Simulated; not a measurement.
**Bi2Te3 (1×1) on InTe (1×1), started at antiparallel, no shift (facing Te atop Te, which symmetry holds and which is mostly a maximum against sliding; InTe a predicted or substrate-bound sheet, here free; layers strained to one cell)**

Methods: PBE+D3(BJ) (plane waves to 420 eV, PAW); PBE+D3(BJ) with spin-orbit coupling (plane waves to 420 eV, PAW); HSE06 (plane waves to 420 eV, PAW). Geometries and values that name no level are of the first. Values not marked SOC have no spin–orbit coupling. Its k-point mesh 9×9×1, Fermi–Dirac width 0.01 eV. HSE06 ran on meshes of its own (6×6×1); its edges and gaps are taken over the mesh and over extra points off it, mostly where PBE has its edges. A dipole correction is on.

```
Quantity                                                                                                                                     Value
---------------------------------------------------------------------------------------------------  ---------------------------------------------
gap between facing atomic planes                                                                                                            3.89 Å
step of the vacuum level across the stack (top less bottom)                                                                               +0.05 eV
in-plane strain of Bi2Te3 against the same sheet relaxed alone                                                                              -1.0 %
interaction energy of the frozen layers                                                                                               -12.9 meV/Å²
interaction energy without the D3 term at this geometry                                                                                +1.3 meV/Å²
PBE gap over the mesh and listed points off it                                                       1.01 eV, indirect (lowest direct gap 1.08 eV)
valence and conduction edges under the vacuum level of the lower face                                                             5.15 and 4.13 eV
HSE06 gap at the same geometry                                                                                                             1.50 eV
PBE+SOC gap at the same geometry                                                                                                           0.18 eV
valence and conduction offsets, upper less lower, from the shift of the potential inside the sheets                             +0.20 and -0.27 eV
pair of offsets from the separate layers' vacuum levels                                                                         +0.13 and -0.33 eV
alignment                                                                                                                      type I (straddling)
```

```yaml
crystal:
  lattice:
    - [4.31236, 0.00000, 0.00000]
    - [-2.15618, 3.73461, 0.00000]
    - [0.00000, 0.00000, 34.08000]
  atoms:
    - { symbol: Te, position: [0.66667, 0.33333, 0.24863] }
    - { symbol: In, position: [0.33333, 0.66667, 0.28988] }
    - { symbol: In, position: [0.33333, 0.66667, 0.37175] }
    - { symbol: Te, position: [0.66667, 0.33333, 0.41308] }
    - { symbol: Te, position: [0.66667, 0.33333, 0.52725] }
    - { symbol: Bi, position: [0.33333, 0.66667, 0.57895] }
    - { symbol: Te, position: [0.00000, 0.00000, 0.63942] }
    - { symbol: Bi, position: [0.66667, 0.33333, 0.70000] }
    - { symbol: Te, position: [0.33333, 0.66667, 0.75158] }
```
